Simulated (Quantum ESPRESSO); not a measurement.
**One base run on ZnP4O16H16N2 (P-1, 39 atoms in the cell) and variants with one or two settings moved**

```
CELL_PARAMETERS angstrom
      6.93733     0.00000     0.00000
      0.23456     7.26182     0.00000
      2.50256     1.09521     7.21844
ATOMIC_POSITIONS crystal
  Zn 0.00000 0.50000 0.00000
  P  0.25823 0.21050 0.74414
  P  0.74177 0.78950 0.25586
  P  0.84387 0.25890 0.74381
  P  0.15613 0.74110 0.25619
  O  0.24890 0.35670 0.86030
  O  0.75110 0.64330 0.13970
  O  0.44090 0.23730 0.56540
  O  0.55910 0.76270 0.43460
  H  0.55200 0.26900 0.58800
  H  0.44800 0.73100 0.41200
  O  0.24560 0.01580 0.84260
  O  0.75440 0.98420 0.15740
  O  0.08140 0.23360 0.65370
  O  0.91860 0.76640 0.34630
  O  0.80880 0.38150 0.88870
  O  0.19120 0.61850 0.11130
  O  0.77170 0.32920 0.58570
  O  0.22830 0.67080 0.41430
  O  0.75100 0.06460 0.83380
  O  0.24900 0.93540 0.16620
  H  0.77400 0.02200 0.93900
  H  0.22600 0.97800 0.06100
  O  0.05600 0.71720 0.77820
  O  0.94400 0.28280 0.22180
  H  0.11800 0.80500 0.79600
  H  0.88200 0.19500 0.20400
  H  0.10200 0.70500 0.66620
  H  0.89800 0.29500 0.33380
  N  0.58290 0.71010 0.79800
  N  0.41710 0.28990 0.20200
  H  0.45480 0.68500 0.86900
  H  0.54520 0.31500 0.13100
  H  0.59200 0.71500 0.68010
  H  0.40800 0.28500 0.31990
  H  0.66300 0.62200 0.82800
  H  0.33700 0.37800 0.17200
  H  0.62100 0.81900 0.81600
  H  0.37900 0.18100 0.18400
```

Base run A: PBEsol, GBRV 1.5 ultrasoft (PBESOL) pseudopotentials (Quantum ESPRESSO), self-consistent single point.

Its settings: ecutwfc = 50 Ry; ecutrho = 250 Ry; occupations = smearing; smearing = methfessel-paxton; degauss = 0.0073499 Ry; K_POINTS = automatic 2 2 2 0 0 0; conv_thr = 1e-10 Ry; mixing_beta = 0.7.

The starting cell comes from a database of published, mostly measured structures (it also holds non-ambient and calculated ones), without a prior relaxation at this level. Its lattice was rescaled by a random factor within 2.5 % of one. The O–H and N–H bonds are too short, as is usual for hydrogen positions from X-ray diffraction. This gives the large forces in the base run and much of its pressure of about 28 GPa, which therefore doesn't tell how far the cell is from its equilibrium volume.

ΔF is the free energy per atom less that of run A. A dash stands where there is no value to compare (another energy zero or no entropy term, no result, no spin, no clean gap, or a mesh too coarse for one). Absolute energies have different zeros for different potentials, functionals, Hubbard and dispersion terms and are not compared across them.

Runs:
- B: HUBBARD: default → ortho-atomic; U Zn-3d 2 eV [PBEsol+U]
- C: K_POINTS: automatic 2 2 2 0 0 0 → automatic 3 3 3 1 1 1
- D: degauss: 0.0073499 Ry → 0.02205 Ry
- E: conv_thr: 1e-10 Ry → 7.3e-07 Ry
- F: ecutwfc: 50 Ry → 30 Ry; ecutrho: 250 Ry → 150 Ry
- G: occupations: smearing → tetrahedra; smearing: methfessel-paxton → default; degauss: 0.0073499 Ry → default
- H: mixing_beta: 0.7 → 0.8

```tsv
run	ΔF (meV/atom)	pressure (GPa)	largest force (eV/Å)	gap on the mesh (eV)	k-points
A	0.00	28.47	15.365	5.300	8
B	–	28.48	15.356	5.322	8
C	-0.07	28.47	15.366	5.620	14
D	0.00	28.47	15.365	5.300	8
E	0.00	28.45	15.364	5.299	8
F	76.4	18.49	15.339	5.295	8
G	0.00	28.47	15.365	5.300	8
H	0.00	28.47	15.365	5.300	8
```

Run C against A: The free energy is nearly the same (within 1 meV/atom), the pressure stays at 28.47 GPa, the largest force hardly changes (15.365 to 15.366 eV/Å) and the gap on the mesh goes from 5.300 to 5.620 eV. This rise comes from the sampling, not from a change in the bands: the shifted mesh of C leaves out Γ, which the mesh of A holds, and so misses band-edge states that A finds.

Run F against A: The free energy goes up by 76.4 meV/atom, the pressure goes from 28.47 to 18.49 GPa, the largest force goes from 15.365 to 15.34 eV/Å and the gap on the mesh moves little (5.300 to 5.295 eV).

Run B against A: The pressure hardly changes (28.47 to 28.48 GPa), the largest force hardly changes (15.365 to 15.356 eV/Å) and the gap on the mesh goes from 5.300 to 5.322 eV.
